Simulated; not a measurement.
The reference is ZnSe in the zinc blende structure (space group F-43m, No. 216; a = 5.7330 Å). Axes: x, y, z lie along the cube axes.

Method: PBE, PAW, 420 eV (no spin-orbit coupling).

Before the change:

Valley order: Γ 1.15 eV; L along ⟨111⟩ 2.49 eV

Now apply this change: a pure shear with ε_xy = ε_yx = 0.0086, atoms relaxed at fixed cell.

Q: Estimate the effect on the energy relative to the base.

A: The energy goes up by 0.8 meV/atom.

Q: What does the calculation give for the valley order after the change?

A: The valley order (the lowest conduction-band minima on the path, energy above the VBM, named in the base's zone) becomes Γ 1.10 eV; L along [1-11] 2.38 eV; L along [11-1] 2.50 eV (base: Γ 1.15 eV; L along ⟨111⟩ 2.49 eV).

The levels and masses belong to the bands next to the band gap. The cells carry an imposed strain or load. No phonon test of stability was made.
